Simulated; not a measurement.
# Tetragonal perovskite PbTiO3

Level of theory: PBE+SOC (PAW).

Numerical settings: plane-wave cutoff 520 eV, 10×10×8 k mesh (along the axes of the cell as run), Fermi–Dirac smearing 0.01 eV, PAW data made under PBE.

Cell: measured lattice: a = 3.9040 Å, b = 3.9040 Å, c = 4.1520 Å, α = 90.00°, β = 90.00°, γ = 90.00°.

```yaml
band_gap: 1.71 eV (indirect)
smallest_direct_gap_on_the_k_points_sampled: 2.13 eV
direct gap at Γ: 3.13 eV
```

Note: cell and atoms aren't relaxed at this level (largest force component 0.10 eV/Å, pressure 4.7 GPa).

The program is a code for electronic structure.
